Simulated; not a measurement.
The parent structure is Y in the hcp (Mg type) structure (space group P6_3/mmc, No. 194; a = 3.652 Å, c = 5.703 Å; relaxed with 0.1 eV smearing). Axes: x lies along a and z along c of the hexagonal cell.

Calculations: PBE, PAW, 420 eV (scalar-relativistic without spin-orbit coupling).

It is then changed as follows: a pure shear with ε_xz = ε_zx = 0.0143, atoms relaxed at fixed cell.

Predict the stress tensor and what it implies for the stiffness.

Stress of the strained cell less that of the base (GPa, compression positive):
```
    0.0     0.0    -0.7
    0.0     0.0     0.0
   -0.7     0.0     0.0
```

Then −Δσ/γ with γ = 2ε = 0.0286 gives secant stiffness values (nonlinear terms included at this strain): C55 ≈ 25 GPa.

No phonon test of stability was made. The final runs are not spin-polarised.
